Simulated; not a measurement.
## Point defect Zn vacancy + In on the Zn site (V_Zn+In_Zn) in wurtzite ZnO

All values below come from PBE, PAW (plane waves to 420 eV). The supercell holds 96 host sites (3×2×2 repeats of a cell of 8 atoms), with a 2×2×2 shifted k-point sampling for the final energies. Sites at the start: the Zn site; Zn 3.28 Å away. These values are not converged in cell size to better than tenths of an eV. PBE underestimates the host's gap, which shifts levels and can delocalise carriers. Spin–orbit coupling is left out. Each state is the lowest found from its start.

Formation energies E_f are those of the neutral cell. Chemical conditions: O-rich (Δμ(Zn) = -2.85 eV, Δμ(In) = -3.89 eV, bounded by bixbyite In2O3; only phases computed here count, gases as isolated molecules at 0 K). Reference phases: In: tetragonal indium, Zn: hcp Zn.

The name describes the start; the neighbours show where the atoms ended.

```
charge         moment (μB)  largest move off a lattice site (Å)  neighbours of the last In atom of the defect at the end (Å)  E_f, O-rich (eV)  above the lowest spin state (eV)
------  ------------------  -----------------------------------  -----------------------------------------------------------  ----------------  --------------------------------
0                      1.0                                 0.22                               O 2.01, O 2.09, O 2.10, O 2.12              2.39                              0.00
0                      1.0                                 0.22                               O 2.01, O 2.09, O 2.10, O 2.12              2.39                              0.00
−1      not spin-polarised                                 0.25                               O 2.01, O 2.08, O 2.10, O 2.12                 –                              0.00
−1                     0.0                                 0.25                               O 2.01, O 2.08, O 2.10, O 2.12                 –                              0.00
```

Starting moments that weren't kept: charge 0 began with 3 μB and ended with 1.0; charge −1 began with 2 μB and ended with 0.0.

All states together cost roughly 12 core-hours.
